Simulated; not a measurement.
Consider the following.

```
BeS
1.0
    3.33551     0.00000     0.00000
    0.00000     3.33551     0.00000
    1.66776    -1.66776     2.46715
Be S
1 1
Direct
  0.00000   0.00000   0.00000
  0.75000   0.75000   0.50000
```

No spin polarisation.

Method: PBEsol, no SOC. Γ-centred 12×12×12 mesh, Fermi–Dirac width 0.05 eV.

Predict the pressure (mean of the normal stresses, compression positive).

3.15 GPa.

Estimate the electron mass.

0.76 mₑ along k, 0.28 mₑ across (at X).

The levels and masses belong to the bands next to the band gap. The cells carry an imposed strain or load. Effective masses come from finite differences of ±0.01 Å⁻¹. Along k means along the line from Γ to the band edge. No phonon test of stability was made. The cell was made from BeS in the zinc blende structure (space group F-43m, No. 216) by this change: biaxial strain −2.50 %, plane normal [001], relaxed out of plane.
